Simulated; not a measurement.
Defect migration in rock-salt TiN: Mg-vacancy pair (Mg on one host Ti site, one Ti site vacant), neutral cell. The step: direct exchange of Mg with the vacancy (Mg-vacancy distance between ideal sites 3.00 Å throughout); the atom moves 2.84 Å along (0.00, 0.47, 0.47) of the unit cell; the moving atom starts with neighbours 2 N at 2.11, 2 N at 2.13, 2 N at 2.20 Å and ends with 2 N at 2.11, 2 N at 2.13, 2 N at 2.20 Å. DFT values are from the program (plane-wave PAW, 420 eV unless said) in a cell of 64 host sites, spin-restricted, static, with no finite-size correction. Forms of the defect that were not tried may lie lower. For the PBE band: the saddle point's order was not checked, and it lies on a symmetry element of the cell, where a band can be held.

| Level | Forward barrier (eV) | Cost of the band or of the saddle's single point |
|---|---|---|
| CHGNet universal potential (has no charge state), its own band | 1.42 | - |
| PBE, a 2×2×2 k-point mesh shifted by half a step, band relaxed | 2.38 | very roughly 110 core-minutes |
| PBE, a 4×4×4 k-point mesh shifted by half a step, same geometries | 2.43 | about 30 core-minutes (a rough figure) |
| r2SCAN at 500 eV, a 2×2×2 k-point mesh shifted by half a step, same geometries | ? | very roughly 10 core-minutes |

Task: Some entries are withheld; supply them.

Result: 
- r2SCAN at 500 eV, a 2×2×2 k-point mesh shifted by half a step, same geometries, Forward barrier (eV): 2.42

The program is an electronic-structure code.
